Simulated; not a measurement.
N on the Ta site (N_Ta) in epsilon TaN (start: the Ta(2,6-fold) site; 72-site cell, 4×4×4 Γ-centred sampling), charge 0. N sits at the centre of the site with the site's full symmetry (C3h), six N neighbours at 2.335 Å; only a state without a magnetic moment was run, and an off-centre or spin-polarised N may lie lower in energy. Computed with PBE, PAW (plane waves to 420 eV).

```yaml
total_energy_of_the_defect_cell: -361910.7279 eV
total_energy_of_the_perfect_cell: -371469.2101 eV
"μ(N) in N2 molecule in a box, atoms added +1": -384.0131 eV
"μ(Ta) in bcc Ta, atoms added −1": -9932.2503 eV
"Δμ(N), Ta-rich": -1.915 eV
"Δμ(Ta), Ta-rich": -0.411 eV
```

Problem. Work out the formation energy.

Solution. E_f = E(defect) − E(perfect) − Σ n μ = 9558.482 − (9546.734) = 11.75 eV.
